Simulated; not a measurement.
Structures of equal composition on the (100) surface of germanium: 2 pairs of surface atoms bonded, no caps; unpaired: 0 pairs of surface atoms bonded, no caps. The slabs share one bottom face, and each structure is named by its start. The unpaired start formed two Ge–Ge bonds as it relaxed, so both structures end with paired surface atoms, in different arrangements. In the start with 2 pairs, a mirror plane kept both pairs tilted the same way, so the alternating tilts known to lie lower on this face could not form there. These are constructed structures in small cells; real faces may alloy, dewet or reconstruct in larger ones, and not all known structures of the face are among them. Slabs of about 15 Å with all that they carry, Fermi-Dirac smearing of 0.025 eV. Bottom of the slabs: built like the top, H on every dangling bond, free. Relaxed from the named starts with such symmetry as they have, on meshes of like density; energies extrapolated to zero smearing; no spin-orbit coupling, no U. Spin-polarised runs, if any, are marked in brackets, and their order is one that fits the cell; the others ran without spin. Where a second, spin-polarised start was run, the lower counts.

These are PBE (plane waves to 420 eV, PAW) values and carry that method's errors.

Question: Order them by energy per 1x1 cell (lowest first) at the level PBE.

Answer: 2 pairs of surface atoms bonded, no caps (0.000 eV [spin start, no net moment], gap 0.40 eV on the mesh), unpaired: 0 pairs of surface atoms bonded, no caps (0.040 eV (2 Ge–Ge bonds formed; like top atoms buckled by 1.0 Å), a narrow gap of 0.13 eV by band count). The difference is one between two paired arrangements, not the energy gained by pairing the surface atoms.
